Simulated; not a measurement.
Input for TaS2 on TaS2 (TaS2 trigonal-prismatic (1H); facing S atop S, which symmetry holds and which is mostly a maximum against sliding):

Input:
```yaml
crystal:
  lattice:
    - [3.312845022, 0.0, 0.0]
    - [-1.656422511, 2.869007948, 0.0]
    - [0.0, 0.0, 27.38]
  atoms:
    - { symbol: S, position: [0.6666667, 0.3333333, 0.3287071] }
    - { symbol: Ta, position: [0.3333333, 0.6666667, 0.3860482] }
    - { symbol: S, position: [0.6666667, 0.3333333, 0.4433893] }
    - { symbol: S, position: [0.6666667, 0.3333333, 0.5566107] }
    - { symbol: Ta, position: [0.3333333, 0.6666667, 0.6139518] }
    - { symbol: S, position: [0.6666667, 0.3333333, 0.6712929] }
  symmetry: { detect: true }
basis:
  ecutwfc: 420
  ecutrho_ratio: 4
  xc_grid: 2
kpoints:
  mp_grid: { grid: [15, 15, 1] }
hamiltonian:
  xc: pbe
  dispersion: none
  pseudopotentials: { kind: paw }
scf:
  n_extra_bands: 15
  occupations: { method: fermi_dirac, width: 0.05 }
output:
  forces: true
  eigenstates:
    kpoints:
      - [0.0, 0.0, 0]
      - [0.333333, 0.333333, 0]
      - [-0.5, 0.0, 0]
      - [0.166667, 0.166667, 0]
    e_range: [-3, 3.5]
    localisation: true
efield:
  axis: 3
  dipole_correction: true
relax:
  f_tol: 0.012
  max_steps: 80
```

Computed with PBE (plane waves to 420 eV, PAW). Spin–orbit coupling is left out; the runs are not spin-polarised. Its k-point mesh 15×15×1, Fermi–Dirac width 0.05 eV. A dipole correction is on.

Task: Write the closing report of this run, without the band table and long remarks, to eight decimals at most.

Result: 
```
SCF converged after 6 iterations
Free energy (F): -23479.125698 eV
Harris-Foulkes:  -23479.125698 eV  (|F-HF|=3.64e-8)
Internal energy: -23479.088078 eV  (E = F + TS)
E sigma→0 (E₀):  -23479.106888 eV
Entropy (-TS):   -0.037620 eV (-6.270 meV/atom)
Fermi energy:    1.016742 eV
Dipole field:    D = 0.000000 V/Å  (p = 0.000000 e·Å, saw-weighted, corrected)
Work function:   Φ+ = 5.9064 eV   Φ− = 5.9064 eV
Levels:          The Fermi level and band energies are counted from a zero that moves with the ramp; work functions are not
--- Per-component energies (eV) ---
  E_band       = -809.559722
  E_kinetic    = 1160.227809
  E_local      = -31847.477458  (includes V_loc(G=0)·N_el)
  E_nonlocal   = 142.241799
  E_hartree    = 15370.232275
  E_xc         = -826.253189
  E_vxc        = -758.946390  (∫ρ·V_xc dr)
  E_paw        = -19194.479543  (= ΣΔE_a)
  E_vpaw       = -246.083261  (= ΣTr[D̂ρ^β])
  E_aug_tail   = 0.000311  (compensation charges beyond the density's cutoff)
  E_efield     = 0.000000  (sawtooth field / dipole correction)
  E_vefield    = 0.000000  (∫n·V_field dr)
  E_ewald      = 11716.419918
  E_smearing   = -0.037620  (= −TS)
  E_closure    = 0.000000  (closes the sum)
  Σ components = -23479.125698   (vs F -23479.125698, Δ=0.00e0)
--- Forces (eV/Å), atoms counted from 1 ---
  atom   1  S     0.00000000    0.00000000     0.00043980
  atom   2  Ta     0.00000000    0.00000000     0.00022385
  atom   3  S     0.00000000    0.00000000    -0.00078894
  atom   4  S      0.00000000    0.00000000     0.00079085
  atom   5  Ta    0.00000000    0.00000000    -0.00022409
  atom   6  S      0.00000000    0.00000000    -0.00044145
  max |Σ_I F_I| component: 2.37e-8 eV/Å
--- Relaxed structure (8 steps of the walk, 8 accepted, 0 SCFs on fresh bases) ---
  F+E_penalty+E_count = -23479.12569769 eV   max|allowed force component| = 7.908e-4 eV/Å
  atoms:
    - { symbol: S, position: [0.66666667, 0.33333333, 0.30657667] }
    - { symbol: Ta, position: [0.33333333, 0.66666667, 0.36398643] }
    - { symbol: S, position: [0.66666667, 0.33333333, 0.42137495] }
    - { symbol: S, position: [0.66666667, 0.33333333, 0.57862505] }
    - { symbol: Ta, position: [0.33333333, 0.66666667, 0.63601357] }
    - { symbol: S, position: [0.66666667, 0.33333333, 0.69342333] }
```

Cost: about 70 core-seconds (a rough figure).
